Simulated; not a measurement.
**What Nb interstitial (started 1.74 Å from the nearest host atom), symmetric start does to Nb**

Base system: a 12-atom supercell of Nb in the bcc (W type) structure (space group Im-3m, No. 229; a = 3.3096 Å) at its relaxed geometry.

Now apply this change: one Nb atom is added in an open site, starting 1.74 Å from the nearest host atom, atoms relaxed at fixed cell.

Computed with DFT with PBE, PAW potentials and a 420 eV plane-wave cutoff, no SOC. Settings: 7×7×5 k-points, 0.05 eV Fermi–Dirac smearing.

The pressure goes up by 22.0 GPa to 22.2 GPa and the largest displacement of a host atom from its site in the perfect cell is 1.02 Å. The final site of the added atom amounts to 14 Nb at 2.43–3.61 Å.

Final structure:

```
CELL_PARAMETERS angstrom
     -3.30962     3.30962     3.30962
      3.30962    -3.30962     3.30962
      4.96443     4.96443    -1.65481
ATOMIC_POSITIONS crystal
  Nb 0.00505 0.98546 0.00218
  Nb 0.06141 0.54184 0.88086
  Nb 0.49893 0.97953 0.01831
  Nb 0.50502 0.48581 0.00242
  Nb 0.33998 0.32098 0.33341
  Nb 0.17008 0.15525 0.66800
  Nb 0.34764 0.82865 0.31371
  Nb 0.20170 0.68269 0.59955
  Nb 0.78662 0.26776 0.45030
  Nb 0.64528 0.12588 0.73093
  Nb 0.84003 0.82101 0.33345
  Nb 0.67448 0.65076 0.66806
  Nb 0.92380 0.40436 0.16546
```

In so small a cell the defect repeats every few ångströms: this is an ordered compound, not a dilute defect. The defect started on the symmetric site and kept its symmetry, so it may sit on a saddle. The final runs are not spin-polarised. The defect cell is not spin-polarised.
